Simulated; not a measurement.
```xyz
16
Lattice="6.3775 0.0124 0.0000 -3.1780 5.5293 0.0000 0.0000 0.0000 5.1170" Properties=species:S:1:pos:R:3 pbc="T T T"
In     1.6523     0.8933     0.0116
In    -0.0526     1.8776     2.5701
N      1.7146     0.8573     3.0028
N     -0.1148     1.9135     0.4443
Al     0.0099     3.7220     0.0122
Al    -1.5881     4.5781     2.5707
N      0.0093     3.8582     3.2517
N     -1.5876     4.4419     0.6932
Al     4.7588     0.9137     0.0122
Al     3.2184     1.8695     2.5707
N      4.6406     0.8461     3.2517
N      3.3367     1.9372     0.6932
Al     3.2051     3.6912     0.0342
Al     1.5942     4.6213     2.5927
N      3.1882     3.7010     3.2202
N      1.6111     4.6115     0.6617
```

Relaxed-ion tensors in this frame from DFT at the LDA level. Proper piezoelectric stress tensor e (C/m²):

```
 0.00   0.00   0.00   0.00   0.37   0.00
 0.00   0.00   0.00   0.38   0.00   0.00
 0.64   0.65  -1.55   0.00   0.00   0.01
```

Stiffness C (GPa):

```
 336   138   108   0.0   0.0   1.0
 138   342   109   0.0   0.0   3.9
 108   109   335   0.0   0.0   1.4
 0.0   0.0   0.0  93.5   0.5   0.0
 0.0   0.0   0.0   0.5  93.0   0.0
 1.0   3.9   1.4   0.0   0.0   102
```

The ordered cell is a computed model, not a synthesised structure. Spin-orbit coupling is not included.

**Question.** Obtain the piezoelectric strain tensor d.

**Answer.** d = e S with S = C⁻¹, in pC/N:

```
 0.0   0.0   0.0   0.0   4.0   0.0
 0.0   0.0   0.0   4.1   0.0   0.0
 2.8   2.8  -6.5   0.0   0.0   0.1
```
